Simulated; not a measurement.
Start of a relaxation of (AlN)6/(TiN)6 rock salt (001) superlattice on TiN +3.0% (AlN held in this type, which need not be the stable form):

```yaml
crystal:
  lattice:
    - [3.09292, 0.00000, 0.00000]
    - [0.00000, 3.09292, 0.00000]
    - [0.00000, 0.00000, 24.03297]
  atoms:
    - { symbol: Al, position: [0.00000, 0.00000, 0.00000] }
    - { symbol: N, position: [0.50000, 0.50000, 0.00000] }
    - { symbol: Al, position: [0.50000, 0.50000, 0.08015] }
    - { symbol: N, position: [0.00000, 0.00000, 0.08015] }
    - { symbol: Al, position: [0.00000, 0.00000, 0.16030] }
    - { symbol: N, position: [0.50000, 0.50000, 0.16030] }
    - { symbol: Al, position: [0.50000, 0.50000, 0.24046] }
    - { symbol: N, position: [0.00000, 0.00000, 0.24046] }
    - { symbol: Al, position: [0.00000, 0.00000, 0.32061] }
    - { symbol: N, position: [0.50000, 0.50000, 0.32061] }
    - { symbol: Al, position: [0.50000, 0.50000, 0.40076] }
    - { symbol: N, position: [0.00000, 0.00000, 0.40076] }
    - { symbol: Ti, position: [0.00000, 0.00000, 0.48409] }
    - { symbol: N, position: [0.50000, 0.50000, 0.48409] }
    - { symbol: Ti, position: [0.50000, 0.50000, 0.57061] }
    - { symbol: N, position: [0.00000, 0.00000, 0.57061] }
    - { symbol: Ti, position: [0.00000, 0.00000, 0.65712] }
    - { symbol: N, position: [0.50000, 0.50000, 0.65712] }
    - { symbol: Ti, position: [0.50000, 0.50000, 0.74364] }
    - { symbol: N, position: [0.00000, 0.00000, 0.74364] }
    - { symbol: Ti, position: [0.00000, 0.00000, 0.83015] }
    - { symbol: N, position: [0.50000, 0.50000, 0.83015] }
    - { symbol: Ti, position: [0.50000, 0.50000, 0.91667] }
    - { symbol: N, position: [0.00000, 0.00000, 0.91667] }
```

Level of theory: PBE (plane waves to 420 eV, PAW). Scalar-relativistic, without spin–orbit coupling; the runs are not spin-polarised. Its k-point mesh 12×12×2, Fermi–Dirac width 0.05 eV.

Held fixed: cell quantities a, b, angles; free forces relaxed under 0.02 eV/Å.

What does it relax into, and how much energy is released?

The energy falls by 0.304 eV, and the end has space group P4/nmm, which the start had and the run cannot lower.

```yaml
crystal:
  lattice:
    - [3.09292, 0.00000, 0.00000]
    - [0.00000, 3.09292, 0.00000]
    - [0.00000, 0.00000, 24.29334]
  atoms:
    - { symbol: Al, position: [0.00000, 0.00000, 0.00037] }
    - { symbol: N, position: [0.50000, 0.50000, 0.00113] }
    - { symbol: Al, position: [0.50000, 0.50000, 0.08079] }
    - { symbol: N, position: [0.00000, 0.00000, 0.08058] }
    - { symbol: Al, position: [0.00000, 0.00000, 0.16044] }
    - { symbol: N, position: [0.50000, 0.50000, 0.16053] }
    - { symbol: Al, position: [0.50000, 0.50000, 0.24032] }
    - { symbol: N, position: [0.00000, 0.00000, 0.24023] }
    - { symbol: Al, position: [0.00000, 0.00000, 0.31997] }
    - { symbol: N, position: [0.50000, 0.50000, 0.32018] }
    - { symbol: Al, position: [0.50000, 0.50000, 0.40039] }
    - { symbol: N, position: [0.00000, 0.00000, 0.39963] }
    - { symbol: Ti, position: [0.00000, 0.00000, 0.48705] }
    - { symbol: N, position: [0.50000, 0.50000, 0.48207] }
    - { symbol: Ti, position: [0.50000, 0.50000, 0.57114] }
    - { symbol: N, position: [0.00000, 0.00000, 0.57105] }
    - { symbol: Ti, position: [0.00000, 0.00000, 0.65629] }
    - { symbol: N, position: [0.50000, 0.50000, 0.65768] }
    - { symbol: Ti, position: [0.50000, 0.50000, 0.74447] }
    - { symbol: N, position: [0.00000, 0.00000, 0.74308] }
    - { symbol: Ti, position: [0.00000, 0.00000, 0.82962] }
    - { symbol: N, position: [0.50000, 0.50000, 0.82971] }
    - { symbol: Ti, position: [0.50000, 0.50000, 0.91371] }
    - { symbol: N, position: [0.00000, 0.00000, 0.91869] }
```
